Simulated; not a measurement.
(MgTe)13/(CdTe)1 zinc blende (001) superlattice on InSb (MgTe held in this type, which need not be the stable form), space group P-4m2.

```
CELL_PARAMETERS angstrom
      4.69647     0.00000     0.00000
      0.00000     4.69647     0.00000
      0.00000     0.00000    44.40611
ATOMIC_POSITIONS crystal
  Mg 0.00000 0.00000 0.00025
  Te 0.50000 0.00000 0.03587
  Mg 0.50000 0.50000 0.07150
  Te 0.00000 0.50000 0.10711
  Mg 0.00000 0.00000 0.14273
  Te 0.50000 0.00000 0.17835
  Mg 0.50000 0.50000 0.21397
  Te 0.00000 0.50000 0.24959
  Mg 0.00000 0.00000 0.28521
  Te 0.50000 0.00000 0.32083
  Mg 0.50000 0.50000 0.35644
  Te 0.00000 0.50000 0.39206
  Mg 0.00000 0.00000 0.42768
  Te 0.50000 0.00000 0.46330
  Mg 0.50000 0.50000 0.49892
  Te 0.00000 0.50000 0.53454
  Mg 0.00000 0.00000 0.57016
  Te 0.50000 0.00000 0.60578
  Mg 0.50000 0.50000 0.64140
  Te 0.00000 0.50000 0.67701
  Mg 0.00000 0.00000 0.71263
  Te 0.50000 0.00000 0.74825
  Mg 0.50000 0.50000 0.78387
  Te 0.00000 0.50000 0.81949
  Mg 0.00000 0.00000 0.85511
  Te 0.50000 0.00000 0.89048
  Cd 0.50000 0.50000 0.92768
  Te 0.00000 0.50000 0.96488
```

All values below come from PBE (plane waves to 420 eV, PAW). No spin–orbit coupling; with elements this heavy it can move edges by tenths of an eV. Its k-point mesh 5×5×1, Fermi–Dirac width 0.01 eV.

Q: List the levels next to the gap at Γ of this cell's own (folded) zone, from the top of the valence band (the table ends after a fixed count of bands, which can cut a degenerate set).

A: 
```csv
band,E − E_v (eV)
v4,-0.197
v3,-0.031
v2,-0.031
v1,0.000
c1,1.964
c2,2.373
c3,2.527
c4,2.727
```
